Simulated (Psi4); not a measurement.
Psi4 1.11, PBE/def2-svp: Al2(mu-Me)2(Cl)4 ([CH3][Al]([Cl])[Cl].[CH3][Al]([Cl])[Cl]), 14 atoms. The geometry is a generated start, not checked to be a minimum at this level.

```
Property                                             Value
--------------------------  ------------------------------
task                                                energy
method                                                 pbe
basis                                             def2-svp
memory                                                3 GB
maxiter                                                100
keys of the molecule block                     symmetry c1
scf_type                                      df (default)
guess                       auto, which took SAD (default)
scf_initial_accelerator                    adiis (default)
e_convergence                              1e-06 (default)
d_convergence                              1e-06 (default)
dft_radial_points                             75 (default)
dft_spherical_points                         302 (default)
basis functions                                        166
grid points                                         293542
```

```xyz
14

Al     1.2824    -0.0025     0.0218
Al    -1.2787     0.0034     0.0248
C      0.0018     1.8013    -0.0173
H      0.9754     2.2528     0.2547
H     -0.6994     2.2895     0.6775
H     -0.2212     2.1979    -1.0149
Cl     2.2781     0.0128     1.7904
Cl     2.2044     0.0253    -1.7832
C     -0.0026    -1.8022     0.0097
H     -0.9952    -2.2387     0.2340
H      0.6526    -2.2809     0.7524
H      0.2685    -2.2205    -0.9668
Cl    -2.2658    -0.0013     1.7990
Cl    -2.2003    -0.0370    -1.7820
```

One run each on 2 threads. Values of diis_max_vecs tried: 3, 6, 10 (default), 20.

Q: Predict the course of the SCF iterations along this series.

A: Fewest SCF iterations, within one of each other: 6 with 9, 10 (default) with 8, 20 with 8. The count rises to 15 at 3. All converge to one solution.

```tsv
diis_max_vecs	SCF iterations	end
3	15	same solution
6	9	same solution
10 (default)	8	same solution
20	8	same solution
```
